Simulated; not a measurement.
The reference is CsPbCl3 in the cubic perovskite structure (space group Pm-3m, No. 221; a = 5.736 Å). Axes: x, y, z lie along the cube axes.

Method: PBE, spin-orbit coupling left out.

For the base:

| Quantity | Value |
|---|---|
| Valley order | R along ⟨111⟩ 2.21 eV; Γ 3.67 eV |

It is then changed as follows: the cell is compressed by 0.60 % along z with no lateral relaxation; the atoms relax in the strained cell.

**Question.** Estimate the effect on the valley order.

**Answer.** The valley order (the lowest conduction-band minima on the path, energy above the VBM, named in the base's zone) goes from R along ⟨111⟩ 2.21 eV; Γ 3.67 eV to R along [111] 2.17 eV; Γ 3.64 eV.

Spin-orbit coupling, missing from the scalar runs, can matter with Pb. The levels and masses belong to the bands next to the band gap. Stability against distortions was not tested. Many cubic perovskites are stable only at high temperature; tilts and polar distortions were not tested. This is not the structure that CsPbCl3 has at room temperature and ambient pressure.
